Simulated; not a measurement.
A structure of (Al,Ga)N alloy cell Al5Ga3N8 (zinc blende start) off equilibrium:

```xyz
32
Lattice="-4.4559 4.4558 4.4557 4.4559 -4.4558 4.4557 4.4559 4.4558 -4.4557" Properties=species:S:1:pos:R:3 pbc="T T T"
Al     4.4559     2.2210    -2.2278
Ga     4.4476     0.0000     0.0000
Al     4.4559    -2.2209     2.2278
Al     2.2279     4.4558    -2.2215
Ga     0.0083     0.0000     0.0000
Al     2.2279     2.2279     0.0000
Al     2.2279     0.0000     2.2215
Al     4.4559     2.2349     2.2278
Ga     2.2279    -2.2279     4.4557
Ga     0.0083     4.4558     0.0000
Al     0.0000     2.2209     2.2278
Al     2.2279     4.4558     2.2215
Ga    -0.0083     0.0000     4.4557
Ga     2.2279     2.2279     4.4557
Al    -2.2279     4.4558     2.2342
Al    -2.2279     2.2279     4.4557
N      1.1121    -1.1106     3.2941
N      5.5679     1.1106     1.1616
N      1.1396     3.3152    -1.1358
N     -1.1396     1.1406     3.3199
N      1.1396     1.1406     1.1358
N      3.3162     3.3152     1.1358
N      3.3438     1.1106     3.2941
N     -3.3162     3.3152     3.3199
N     -1.1121     3.3453     1.1616
N      1.1396     5.5964     1.1358
N      1.1121     3.3453     3.2941
N      3.3438    -3.3453     3.2941
N      1.1121     1.1106     5.6173
N      3.3438     3.3453    -3.2941
N      3.3162     1.1406    -1.1358
N      3.3162    -1.1406     1.1358
```

Computed with PBE (plane waves to 420 eV, PAW). Scalar-relativistic, without spin–orbit coupling. Its k-point mesh 3×3×3, Fermi–Dirac width 0.01 eV.

Task: What forces act on the atoms (eV/Å, in the order given), and what is the pressure?

Result: 
| atom | Fx | Fy | Fz |
|---|---|---|---|
| Al1 | 0.000 | 0.050 | 0.000 |
| Ga2 | -0.076 | 0.000 | 0.000 |
| Al3 | 0.000 | -0.050 | 0.000 |
| Al4 | 0.000 | 0.000 | 0.100 |
| Ga5 | 0.076 | 0.000 | 0.000 |
| Al6 | 0.000 | 0.000 | 0.000 |
| Al7 | 0.000 | 0.000 | -0.100 |
| Al8 | 0.000 | -0.050 | 0.000 |
| Ga9 | 0.000 | 0.000 | 0.000 |
| Ga10 | 0.076 | 0.000 | 0.000 |
| Al11 | 0.000 | 0.050 | 0.000 |
| Al12 | 0.000 | 0.000 | -0.100 |
| Ga13 | -0.076 | 0.000 | 0.000 |
| Ga14 | 0.000 | 0.000 | 0.000 |
| Al15 | 0.000 | 0.000 | 0.100 |
| Al16 | 0.000 | 0.000 | 0.000 |
| N17 | -0.012 | 0.011 | -0.133 |
| N18 | -0.012 | -0.011 | 0.133 |
| N19 | 0.070 | -0.085 | -0.083 |
| N20 | -0.070 | 0.085 | -0.083 |
| N21 | 0.070 | 0.085 | 0.083 |
| N22 | -0.070 | -0.085 | 0.083 |
| N23 | 0.012 | -0.011 | -0.133 |
| N24 | 0.070 | -0.085 | -0.083 |
| N25 | 0.012 | 0.011 | 0.133 |
| N26 | 0.070 | 0.085 | 0.083 |
| N27 | -0.012 | 0.011 | -0.133 |
| N28 | 0.012 | -0.011 | -0.133 |
| N29 | -0.012 | -0.011 | 0.133 |
| N30 | 0.012 | 0.011 | 0.133 |
| N31 | -0.070 | 0.085 | -0.083 |
| N32 | -0.070 | -0.085 | 0.083 |

Pressure: 0.12 GPa.
